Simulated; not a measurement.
## ScAl3 under a change: Al on a Sc site (antisite)

Base system: a 24-atom supercell of ScAl3 in the Cu3Au type structure (space group Pm-3m, No. 221; a = 4.072 Å) at its relaxed geometry.

Perturbation: one Sc atom is replaced by Al, atoms relaxed at fixed cell, starting from a slightly rattled geometry.

Computed with PBEsol/PAW, no spin-orbit coupling. Γ-centred 5×4×5 mesh, Fermi–Dirac width 0.05 eV.

```json
[
 {"quantity": "pressure", "base": "0.0 GPa", "changed": "0.2 GPa", "shift": "+0.2 GPa"},
 {"quantity": "largest displacement of a host atom from its site in the perfect cell", "base": "–", "changed": "0.06 Å", "shift": "–"}
]
```

In so small a cell the defect repeats every few ångströms: this is an ordered compound, not a dilute defect. All final runs are without spin polarisation. The defect cell is not spin-polarised.
